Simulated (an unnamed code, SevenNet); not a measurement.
# How well does each level of theory give the bulk modulus of fcc Yb?

Reference value: 16.3 GPa (measured, temperature not stated, no zero-point or thermal correction; as tabulated in doi:10.1007/BF02743909 (ytterbium under pressure), abstract).

| level (code) | value (GPa) | cell (Å³/atom) |
|---|---|---|
| SevenNet-0 (SevenNet) | 13.4 | 40.68 |
| LDA (unnamed code) | 24.0 | 29.66 |
| PBE (unnamed code) | 19.1 | 35.65 |
| PBE+SOC (unnamed code) | 19.7 | 34.25 |
| PBEsol (unnamed code) | ? | 32.56 |
| PBEsol+SOC (unnamed code) | ? | 31.17 |
| r²SCAN (unnamed code) | ? | 35.18 |
| r²SCAN+SOC (unnamed code) | 20.0 | 34.11 |
| HSE06 (unnamed code) | 13.0 | 43.42 |

### Question
What belongs in the gaps?

### Answer

- PBEsol (unnamed code), value (GPa): 20.7
- PBEsol+SOC (unnamed code), value (GPa): 23.3
- r²SCAN (unnamed code), value (GPa): 20.3

Differences against the reference: SevenNet-0 -17.8 %, LDA +47 %, PBE +17.2 %, PBE+SOC +21 %, PBEsol +27 %, PBEsol+SOC +43 %, r²SCAN +25 %, r²SCAN+SOC +23 %, HSE06 -20 %.

The reference's temperature isn't stated, so close values are not ranked against it. Off by more than 20 % (a bound picked here): LDA (+47 %), PBE+SOC (+21 %), PBEsol (+27 %), PBEsol+SOC (+43 %), r²SCAN (+25 %), r²SCAN+SOC (+23 %), HSE06 (-20 %). Behind a very large miss there can be another phase or state, or a fault of the measured value (LDA, PBEsol+SOC).

The reference has no zero-point or thermal correction, while the calculations are for a static lattice, so the differences are not the levels' errors alone. A static lattice is as a rule stiffer than a warm one, by over a tenth in soft solids.  Each level is taken at its own relaxed cell. Cutoffs and k meshes differ between the levels. The unnamed code's density-functional and Hartree–Fock values are scalar-relativistic unless marked +SOC, with PAW data made under PBE.

Machine-learned potentials (SevenNet-0) are trained on DFT data, which may include these solids.

Differences are worked out from the printed values.
